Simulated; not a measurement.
Checking a run of the unnamed code on MnO₂ (P1, 6 atoms in the cell). The aim is a self-consistent single point with DFT, PBEsol, plane waves, PAW files made with PBE.

Input as run:

Unnamed-code input:
```yaml
crystal:
  lattice:
    - [4.400420, 0.000000, 0.000000]
    - [0.000000, 4.400420, 0.000000]
    - [0.000000, 0.000000, 2.867080]
  atoms:
    - { symbol: Mn, position_ang: [0.005281, -0.010539, 0.014969], spin: 4.0 }
    - { symbol: Mn, position_ang: [2.166045, 2.234120, 1.421349], spin: 4.0 }
    - { symbol: O, position_ang: [1.357578, 1.284456, 0.014909] }
    - { symbol: O, position_ang: [3.051669, 3.063075, 0.007532] }
    - { symbol: O, position_ang: [0.875129, 3.570672, 1.442348] }
    - { symbol: O, position_ang: [3.545348, 0.859266, 1.399511] }
basis:
  ecutwfc: 210.0
kpoints:
  mp_grid:
    grid: [5, 5, 7]
    shift: [0.5, 0.5, 0.5]
hamiltonian:
  xc: pbesol
  pseudopotentials:
    paw: { folder: ./paw }
    kind: paw
magnetization:
  spin_polarized: true
scf:
  occupations:
    method: methfessel_paxton
    width: 0.1
output:
  forces: true
  eigenvalues: true
  stress: true
```

Output (repeated stretches shortened):

```
WARN basis.ecutwfc = 210 eV is below the records' recommended cutoff, and the density's cutoff is lower with it unless basis.ecutrho_ratio is high enough to …
   [... lines left out ...]
Bands: 38, of which v1, the nominal top of the filled ones, is band 27 counted from 1 (26 counted from 0)
Symmetry: 1 space group operations
Space group: P1 (ITA 1), of the structure as read, at distance tolerance 3.8e-5 Å
Magnetic group: BNS 1.1 (UNI 1), of the structure as read, at distance tolerance 3.8e-5 Å
k-points: 88 of 175 (time reversal used)
PAW frozen core: Mn, regenerated for the run's functional, and the local potential with it
PAW frozen core: O, regenerated for the run's functional, and the local potential with it
Initial density: superposition of atomic densities (chi_scale 0.1, normalization cell, long waves kept (reshape's long-wave potential 0.01 eV rms))
Starting moments: Σ|m| = 8 μB on 2 of 6 sites
Initial wavefunctions: pseudopotential atomic-orbital guess
Eigensolver: davidson
Functional: x = pbesol(κ = 0.804, μ = 0.12345679012345678), c = pbesol(β = 0.046)
SCF iter   1: F=—  HF=-9952.838476 eV  |F-HF|=—  |Δ(HF+E_count)|=         —  Δρ=1.23e-1 (↑1.23e-1 ↓1.21e-1)  dr2=4.88e0  dr2_m=4.57e0  M=5.094 μB ∫|m|=5.259 μB  β_m=0.30  ethr=3.10e-3  ⟨swp⟩=5.5  Hψ=21851  notcnv=0  defer=4
Mixer restart at iter 1: flushing history
all-band conjugate gradients solve this SCF's bands
preconditioner: auto → Kerker (q_TF=auto, 2.716 Å⁻¹)
   [... lines left out ...]
SCF iter  21: F=—  HF=-9950.832104 eV  |F-HF|=—  |Δ(HF+E_count)|=   1.95e-8  S|Δr|=    0.00e0  Δρ=1.01e-5 (↑1.01e-5 ↓8.67e-6)  dr2=1.10e-7  dr2_m=1.63e-8  M=-0.028 μB ∫|m|=5.017 μB  β_m=0.60  ethr=8.89e-10  ⟨swp⟩=2.1  Hψ=8891  notcnv=0  defer=694
SCF iter  22: F=-9950.832104 eV  HF=-9950.832104 eV  |F-HF|=1.22e-10  |Δ(HF+E_count)|=   3.83e-9  S|Δr|=    0.00e0  Δρ=3.34e-6 (↑3.34e-6 ↓2.75e-6)  dr2=1.58e-8  dr2_m=1.41e-9  M=-0.028 μB ∫|m|=5.017 μB  ethr=1.85e-10  ⟨swp⟩=8.4  Hψ=21807  notcnv=0
SCF 1 converged in 22 iterations: F = -9950.832104 eV  dr2 = 1.58e-8
WARN: the starting moments were not kept: 1 of 2 ended reversed and 1 kept their direction, counting a site from 0.1 μB …
   [... lines left out ...]
Absolute magnetization: 5.0240 μB (∫|ρ↑−ρ↓|, with the PAW one-centre terms)
Free energy (F): -9950.832104 eV
Fermi energy:    10.622128 eV
   [... lines left out ...]
  atom   6  O     -0.76344631     0.83845617     1.15604282
--- Stress (GPa, compression-positive) ---
       20.735549       0.326090      -2.126077
        0.326093      19.776809       2.891524
       -2.126081       2.891530      25.570241
  P = ⅓ Tr σ = 22.0275 GPa (220.275 kbar)
  The stress holds the Pulay correction. Without it, at fixed plane waves, as pw.x and ABINIT print it: P = -355.0627 GPa
```

Q: Is this run sound? If not, what is wrong?

A: The run is not sound. The fault is a basis or grid far too coarse for these potentials. The error of an incomplete plane-wave basis or grid does not cancel at such settings. To fix it, restore the cutoff that the potentials need and check convergence. The run converged in 22 iterations without an error; against the sound input the free energy goes up by 5.04 eV/atom, the pressure goes from -5.91 to 22.03 GPa and the largest force goes from 0.994 to 1.914 eV/Å. At a fixed set of plane waves, without the program's Pulay estimate, the pressure is -355.06 GPa against -6.75 GPa.

The sound input it was made from differs as follows (other fixes are possible):
```diff
-  ecutwfc: 210.0
+  ecutwfc: 420.0
```

With that input, the run converged in 23 iterations: free energy E − TS (on the zero of these files) -9981.0846 eV; Fermi level (on the code's own zero) 10.71 eV; pressure -5.91 GPa; largest force (vector length) 0.994 eV/Å; size of the cell's spin moment 0.03 μB (DFT, PBEsol, plane waves, PAW files made with PBE).

On the sound input: the starting cell comes from a database of computed structures (which also holds hypothetical and non-ambient phases and stackings), without a prior relaxation at this level. Its atoms were displaced at random from the sites of space group no. 136. The magnetic order is the one reached from the typed start; others were not searched systematically. The program warned that a starting moment was not kept. With a pressure of about -6 GPa the cell is away from its equilibrium volume at this level. The unnamed code's pressure includes its estimate of the finite-basis (Pulay) stress. Without the estimate this run gives -6.75 GPa.
